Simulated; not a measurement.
Ca vacancy + N interstitial (rock-salt CaO host)

Computed with PBE, PAW (plane waves to 420 eV). The supercell holds 64 host sites (2×2×2 repeats of the unit cell), with a 2×2×2 shifted k-point sampling for the final energies. Sites at the start: the Ca site; off centre in the vacancy. Charged cells carry a point-charge image correction with potential alignment at far atoms. Dielectric constants: PBE linear response of the host. Host gap at this level: 3.66 eV. A cell of this size leaves errors of a few tenths of an eV. Levels are measured in PBE's own, too narrow, gap. Spin–orbit coupling is left out. Each state is the lowest found from its start.

| charge | moment (μB) | point group | largest move off a lattice site (Å) | image correction with alignment (eV) | above the lowest spin state (eV) |
|---|---|---|---|---|---|
| +1 | not spin-polarised | C2v | 0.67 | -0.04 | 0.00 |
| 0 | 1.0 | Cs | 0.50 | 0.00 | 0.00 |
| −1 | 2.0 | C4v | 0.20 | 0.29 | 0.00 |
| −1† | not spin-polarised | – | 0.25 | 0.29 | 0.81 |

† A higher spin state that isn't settled.

Point groups are those of the whole cell at tolerances of 0.03 and 0.1 Å ("near" where only the looser one holds); none is given for unsettled states.

Transition levels above the valence-band maximum: ε(+1/0) = 1.50 eV; ε(0/−1) = 0.81 eV. On the lower envelope of the bound states, inside the gap: (+1/−1) at 1.15 eV; the others aren't thermodynamic.

Flagged in the runs: a strain field that reaches the edge of the cell.
